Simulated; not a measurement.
Troubleshooting the program: a failed run on Li₃P (P6_3/mmc, 8 atoms in the cell). The aim is a self-consistent single point with DFT, r2SCAN, plane waves, default PAW files made with PBE.

Cell that was meant: a = 4.2870 Å, b = 4.2870 Å, c = 7.6199 Å, α = 90.00°, β = 90.00°, γ = 120.00°.

Part of the input:

Input:
```yaml
  xc: r2scan
  pseudopotentials: { kind: paw }
scf:
  occupations: { method: smearing, width: 0.1 eV }
output:
  forces: true
  eigenvalues: true
```

The program printed (abridged):

```
Error: YAML parse error: error: line 21 column 26: unknown occupation method `smearing` (expected fermi_dirac | gaussian | methfessel_paxton | cold | fixed | tetrahedron | tetrahedron_uncorrected | explicit)
  --> <input>:21:26
   |
19 |   pseudopotentials: { kind: paw }
20 | scf:
21 |   occupations: { method: smearing, width: 0.1 eV }
   |                          ^ unknown occupation method `smearing` (expected fermi_dirac | gaussian | methfessel_paxton | cold | fixed | tetrahedron | [...]
22 | output:
23 |   forces: true
   |
```

Question: From the messages shown, name the fault and mend the input.

Answer: The fault is a value that the program does not know. The key takes a closed list of words, and names differ between codes. To fix it, use one of the words that the key accepts. The program stopped before any SCF iteration.

An input that runs soundly differs in these lines (not the only fix; some lines may just follow from the change or write a value another way):
```diff
-  occupations: { method: smearing, width: 0.1 eV }
+  occupations: { method: methfessel_paxton, width: 0.1 eV }
```

With that input, the run converged in 7 iterations: free energy E − TS (on the zero of these files) -2755.4988 eV; top of the valence band (on the code's own zero) 2.98 eV; gap on the k-point mesh 1.15 eV; pressure -1.38 GPa; largest force (vector length) 0.028 eV/Å (DFT, r2SCAN, plane waves, default PAW files made with PBE).

On the sound input: the starting cell comes from a database of published, mostly measured structures (it also holds non-ambient and calculated ones), without a prior relaxation at this level. Its lattice was rescaled by a random factor within 2.5 % of one. The program's pressure includes its estimate of the finite-basis (Pulay) stress.
